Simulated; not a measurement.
Consider this model of amorphous titania (Ti24O48).

```xyz
72
Lattice="9.8328 0.0000 0.0000 0.0000 9.8328 0.0000 0.0000 0.0000 9.8328" Properties=species:S:1:pos:R:3 pbc="T T T"
Ti     5.6683     1.0573     4.1006
Ti     3.7365     3.2837     3.3624
Ti     1.8105     5.4226     3.9466
Ti     9.5746     3.4720     5.7412
Ti     7.9432     1.4191     1.5887
Ti     0.3477     8.4352     2.9813
Ti     9.2206     0.7946     7.8272
Ti     2.1925     0.0282     7.5676
Ti     6.8754     7.3961     3.4742
Ti     1.6776     7.5536     0.2432
Ti     3.7221     8.3593     4.7904
Ti     0.0826     4.9700     8.5745
Ti     0.6705     2.0493     0.4874
Ti     7.6831     7.3930     7.2663
Ti     8.1879     0.0065     5.2666
Ti     5.2831     1.3456     7.5252
Ti     6.9777     4.1554     3.2969
Ti     6.1687     4.5413     8.2112
Ti     5.7194     8.8443     0.2874
Ti     2.8846     0.1783     2.0301
Ti     7.9956     6.5099     0.6727
Ti     4.7969     5.7392     5.6772
Ti     2.7432     3.5160     6.8159
Ti     4.5628     5.8311     1.2130
O      1.1064     1.3684     8.5531
O      7.5335     7.9196     5.1383
O      2.1418     4.0084     2.8124
O      7.7111     5.1123     9.4466
O      8.9565     3.9446     7.3753
O      3.1690     9.5890     6.0337
O      2.3307     8.9621     3.5131
O      7.6781     5.7091     2.3949
O      0.7787     6.7289     3.1232
O      3.3054     6.5395     4.3483
O      5.8284     7.1832     1.5171
O      1.1442     8.9848     1.2895
O      4.5546     4.4439     7.0651
O      6.5160     0.2049     1.2448
O      1.7687     4.6908     7.8744
O      0.3495     3.7848     0.1445
O      6.0724     5.7997     4.2517
O      0.6601     5.0224     5.2385
O      5.9408     0.7859     5.8531
O      9.6964     9.3920     4.4806
O      1.4314     2.6265     5.9319
O      6.3043     2.6886     8.1785
O      5.2798     8.7869     3.8342
O      7.1743     7.7339     9.2293
O      6.5992     5.8278     6.9264
O      3.9758     9.0687     1.0137
O      3.9123     1.3784     3.2255
O      8.2945     3.6865     4.3851
O      8.6659     1.2828     9.6287
O      2.3648     1.6554     1.0890
O      8.7974     1.5996     6.2006
O      7.4239     0.7801     3.6534
O      2.8603     6.4309     1.0319
O      9.1918     6.6471     7.4891
O      4.7922     4.3789     2.2940
O      3.3747     4.1699     5.0064
O      5.2750     9.7280     8.5428
O      0.5768     9.3860     7.0447
O      2.3888     8.3436     8.6371
O      9.6667     1.5317     2.1175
O      5.0249     5.2153     9.4648
O      3.5242     1.9230     7.5403
O      0.0482     6.5830     0.1326
O      5.6331     2.9255     4.1655
O      7.2123     3.0201     1.8359
O      8.3406     8.1010     2.4265
O      7.9371     9.3343     7.2298
O      4.5846     7.3856     6.2519
```

All values below come from PBE, scalar-relativistic without spin-orbit coupling (plane waves to 420 eV, PAW).

It comes from a melt-quench run on a machine-learned potential (CHGNet), relaxed afterwards by DFT. O atoms were pushed apart under 1.9 Å during the dynamics, to hinder bonds among them. The hot cell started wider than the set density and was brought back towards it in steps. It is the lowest in DFT energy of 2 quenches. It is a model cell: composition and starting density were chosen by hand, and all elements were melted together. No dispersion term was used. A short ab initio anneal came between quench and relaxation. Its density started from a set value of 3.35 and ended at 3.35 g/cm³. The simulated quench (nominally 240 K/ps over its main leg) is rapid and tends to freeze in more defects than a deposited or slowly cooled glass has. Values belong to this one cell and scatter from quench to quench. The volume was held where the preparation left it, at a PBE pressure of 0.6 GPa. Stress components on the final sampling reach 0.8 GPa.

Bonds are counted up to Ti-Ti 3.12 Å, Ti-O 2.58 Å, O-O 1.58 Å. Two cations that share two anions don't count as bonded, nor two that share one unless they lie closer than Ti-Ti 3.04 Å.

Question: Give the coordination numbers, mean bond lengths and angles.

Answer: 
```json
{
  "Mean coordination of Ti by anions": "5.12 (3 with 4, 15 with 5, 6 with 6)",
  "Mean coordination of O": "2.56 (23 with 2, 23 with 3, 2 with 4)",
  "Mean Ti-O bond": "1.950 Å (spread 0.159 Å, 123 counted)",
  "Bond angle at Ti": "mean 105.4°, spread 25.8°",
  "Bond angle at O": "mean 120.1°, spread 19.0°"
}
```

Question: List the pairs of like atoms that count as bonded by the rules above.

Answer: There are none by these rules.
